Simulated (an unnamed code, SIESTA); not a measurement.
A SIESTA input for a self-consistent single point of W2C (P-3m1, 3 atoms in the cell) (DFT, GGA PBE, numerical atomic orbitals TZP, PseudoDojo PBE standard norm-conserving potentials (rewritten from UPF to PSML)):

```
# files in the folder: W.psml C.psml (PseudoDojo PBE standard)
SystemName  W2C
SystemLabel w2c

NumberOfAtoms                3
NumberOfSpecies              2
%block ChemicalSpeciesLabel
  1 74 W
  2 6 C
%endblock ChemicalSpeciesLabel
LatticeConstant              3.101672 Ang
%block LatticeVectors
     1.000000000    0.000000000    0.000000000
    -0.500000000    0.866025163    0.000000000
     0.000000000    0.000000000    1.523893565
%endblock LatticeVectors
AtomicCoordinatesFormat      Ang
%block AtomicCoordinatesAndAtomicSpecies
    -0.000001551    1.790751562    3.527616812  1
     1.550837551    0.895374438    1.199001188  1
     0.000000000    0.000000000    0.000000000  2
%endblock AtomicCoordinatesAndAtomicSpecies

XC.functional                GGA
XC.authors                   PBE
PAO.BasisSize                TZP
PAO.EnergyShift              0.01 Ry
MeshCutoff                   300 Ry
%block kgrid.MonkhorstPack
   10   0   0  0.0
    0  10   0  0.0
    0   0   6  0.0
%endblock kgrid.MonkhorstPack
OccupationFunction           MP
OccupationMPOrder            0
ElectronicTemperature        0.1 eV

MaxSCFIterations             150
SCF.Mixer.Method             Pulay
SCF.Mixer.Weight             0.25
SCF.Mixer.History            6
SCF.DM.Tolerance             1.0E-05
Diag.ParallelOverK           true
WriteForces                  true
```

**Question.** Give the unnamed-code input for the same structure, mesh, smearing and functional.

**Answer.** This is the input that was run; spellings and numerical settings could be chosen otherwise.

Unnamed-code input:
```yaml
# W2C
crystal:
  lattice:
    - [3.101672, 0.000000, 0.000000]
    - [-1.550836, 2.686126, 0.000000]
    - [0.000000, 0.000000, 4.726618]
  atoms:
    - { symbol: W, position_ang: [-0.000002, 1.790752, 3.527617] }
    - { symbol: W, position_ang: [1.550838, 0.895374, 1.199001] }
    - { symbol: C, position_ang: [0.000000, 0.000000, 0.000000] }
basis:
  ecutwfc: 420.0 eV
kpoints:
  mp_grid: { grid: [10, 10, 6] }
hamiltonian:
  xc: pbe
  pseudopotentials: { paw: { folder: ./paw }, kind: paw }
scf:
  occupations: { method: gaussian, width: 0.1 eV }
output:
  forces: true
  eigenvalues: true
  stress: true
```

Basis settings and potentials, where a program has them, do not carry over. This input uses DFT, PBE, plane waves, PAW files.

The starting cell comes from a database of computed structures (which also holds hypothetical and non-ambient phases and stackings), without a prior relaxation at this level. Its lattice was rescaled by a random factor within 2.5 % of one.
